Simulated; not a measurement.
**Hypothetical P4/nmm Ta2C: uniaxial stress, 0.5 GPa compression along x**

Consider Ta₂C (space group P4/nmm, No. 129; a = 3.4952 Å, c = 6.4674 Å; a hypothetical phase, not in the database extracts checked). Axes: x, y, z lie along a, b, c of the conventional cell.

Perturbation: uniaxial stress, 0.5 GPa compression along x, with the cell and atoms free to relax against it.

The values are results of PBE-D3(BJ) (PAW, spin-orbit coupling left out), not measurements. k-mesh 13×13×7 (Γ-centred); smearing 0.05 eV (Fermi–Dirac).

The space group goes from P4/nmm (No. 129) to Pmmn (No. 59) and the shortest interatomic distance falls by 0.0055 Å, from 2.311 Å to 2.306 Å. The energy drops by 8.2 meV/atom and the band gap stays zero. The cell strain (xx, yy, zz) amounts to (−6.56, +7.55, −0.32) % (rough). This is not an elastic response: a stable crystal's energy would rise under a small load. The tetragonal start, relaxed with its symmetry held, is not the lowest structure nearby, and under the load it goes over to a lower orthorhombic one. The strain therefore gives no elastic constants.

Final structure:

```
Ta2C
1.0
    3.26575     0.00000     0.00000
    0.00000     3.75908     0.00000
    0.00000     0.00000     6.44652
Ta C
4 2
Direct
  0.00000   0.00000   0.99999
  0.50000   0.50000   0.00001
  0.50000   0.00000   0.36802
  0.00000   0.50000   0.63198
  0.50000   0.00000   0.72573
  0.00000   0.50000   0.27427
```

Without a gap, meshes like the base's 13×13×7 leave anisotropic stresses uncertain by several tenths of a GPa, and small strain energies with them. Stability under load was not tested beyond the relaxation. The final runs are not spin-polarised. The D3 term's C6 switches between coordination references near this geometry, which can add small steps to energies.
